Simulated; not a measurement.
Take BeSe in the zinc blende structure (space group F-43m, No. 216; a = 5.1289 Å) as the base.

Perturbation: a hydrostatic pressure of 0.7 GPa.

Levels (PAW): PBEsol (420 eV, spin-orbit coupling left out); r2SCAN (500 eV, no spin-orbit coupling); HSE06 (420 eV, no spin-orbit coupling).

At the geometry relaxed with PBEsol, these levels gave the following band gaps, in shuffled order: (a) 2.45 eV, (b) 3.43 eV, (c) 3.06 eV.

Q: Match each gap to its level.

A: (a) PBEsol; (b) HSE06; (c) r2SCAN.

Single points use the geometry relaxed with PBEsol. HSE06 gaps are upper bounds (no full band path). Load acts through the strain it causes; cell and atoms are relaxed under it. Whether these cells are dynamically stable was not tested.
